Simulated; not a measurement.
**Several settings converged on PdIn (P4mm, 2 atoms in the cell)**

```xyz
2
Lattice="3.2597 0.0000 0.0000 0.0000 3.2597 0.0000 0.0000 0.0000 3.2597" Properties=species:S:1:pos:R:3 pbc="T T T"
In     1.6299     1.6299     1.6799
Pd     0.0000     0.0000     0.0000
```

Base method: PBE (plane waves, PAW).

Base settings: basis.ecutwfc = 420 eV; kpoints.mp_grid.grid = 10 10 10; hamiltonian.xc = pbe; hamiltonian.pseudopotentials = {kind: paw} (the program's default PAW files); scf.occupations.method = gaussian; scf.occupations.width = 0.1 eV.

The count of work is k-points × plane waves × bands × iterations; it is no time. 

**The k-point mesh at a smearing width of 0.05 eV**

In this ladder: scf.occupations.width = 0.05 eV.

The second cell is the first with its lattice scaled by 0.98.

Only quantities that move along the ladder and can be compared are tabulated.

| kpoints.mp_grid.grid | free energy less the last step's (meV/atom) | energy of the compressed cell less the first (meV/atom) | pressure (GPa) | largest difference of a force vector from the last step's (eV/Å) | count of work / last |
|---|---|---|---|---|---|
| 4 4 4 | 6.91 | 65.93 | 5.48 | 0.015 | 0.015 |
| 5 5 5 | 2.99 | 69.29 | 6.09 | 0.001 | 0.015 |
| 6 6 6 | 14.66 | 65.43 | 5.61 | 0.002 | 0.034 |
| 8 8 8 | 1.33 | 63.83 | 5.29 | 0.000 | 0.063 |
| 9 9 9 | 5.29 | 64.49 | 5.35 | 0.001 | 0.063 |
| 11 11 11 | -1.39 | 63.61 | 5.25 | 0.000 | 0.11 |
| 13 13 13 | 0.99 | 63.81 | 5.30 | 0.000 | 0.17 |
| 20 20 20 | -0.12 | 63.60 | 5.26 | 0.001 | 0.61 |
| 24 24 24 | 0.00 | 63.83 | 5.30 | 0.000 | 1.0 |

Coarsest kpoints.mp_grid.grid that holds the free energy within 0.5 meV/atom of the last step, with all finer ones: 20 20 20; the step before is off by 0.99 meV/atom.

Coarsest kpoints.mp_grid.grid that holds the pressure within 0.5 GPa of the last step, with all finer ones: 6 6 6, at 0.034 of the last step's count of work; the step before is off by 0.79 GPa.

Coarsest kpoints.mp_grid.grid that holds the energy of the compressed cell less the first within 0.5 meV/atom of the last step, with all finer ones: 11 11 11, at 0.11 of the last step's count of work; the step before is off by 0.66 meV/atom.

The energy difference between the two cells stays within 1 meV/atom of the last step's from 8 8 8 on, the total only from 13 13 13 on: much of the error is common to both cells and cancels.

**The width of Gaussian smearing**

In this ladder: kpoints.mp_grid.grid = 16 16 16.

Narrow widths need finer meshes than wide ones, so the last steps can hold mesh noise.

Only quantities that move along the ladder and can be compared are tabulated; pressure and forces are left out, as mesh noise rules them at narrow widths.

```tsv
scf.occupations.width	free energy less the last step's (meV/atom)
1 eV	-84.78
0.5 eV	-20.97
0.3 eV	-7.28
0.2 eV	-3.06
0.1 eV	-0.58
0.05 eV	0.00
```

Widest scf.occupations.width that holds the free energy within 5 meV/atom of the last step, with all finer ones: 0.2 eV; the step before is off by 7.3 meV/atom.

**The mesh under tetrahedron occupations**

In this ladder: scf.occupations.method = tetrahedron; scf.occupations.width = default.

Only quantities that move along the ladder and can be compared are tabulated.

| kpoints.mp_grid.grid | free energy less the last step's (meV/atom) | pressure (GPa) | count of work / last |
|---|---|---|---|
| 4 4 4 | -9.49 | 5.02 | 0.020 |
| 5 5 5 | -15.37 | 5.76 | 0.016 |
| 7 7 7 | -2.98 | 5.59 | 0.043 |
| 8 8 8 | -2.47 | 5.50 | 0.067 |
| 10 10 10 | -0.81 | 5.43 | 0.13 |
| 12 12 12 | 0.22 | 5.38 | 0.21 |
| 15 15 15 | -0.06 | 5.31 | 0.31 |
| 19 19 19 | -0.12 | 5.31 | 0.59 |
| 23 23 23 | 0.00 | 5.30 | 1.0 |

Coarsest kpoints.mp_grid.grid that holds the free energy within 1 meV/atom of the last step, with all finer ones: 10 10 10, at 0.13 of the last step's count of work; the step before is off by 2.5 meV/atom.

Coarsest kpoints.mp_grid.grid that holds the pressure within 0.1 GPa of the last step, with all finer ones: 12 12 12, at 0.21 of the last step's count of work; the step before is off by 0.13 GPa.

On the base run: the starting cell has typed, rounded lattice constants, without a prior relaxation at this level. Its lattice was rescaled by up to half a per cent. One atom was moved a little off its site on purpose. Spin polarisation is off. In the base run, with a pressure of about 6 GPa the cell is away from its equilibrium volume at this level. The program's pressure includes its estimate of the finite-basis (Pulay) stress.

Left out of this page: 2 runs of the series outside the window shown, repeating another row's setting, or not comparable.

Keys are those of the program.
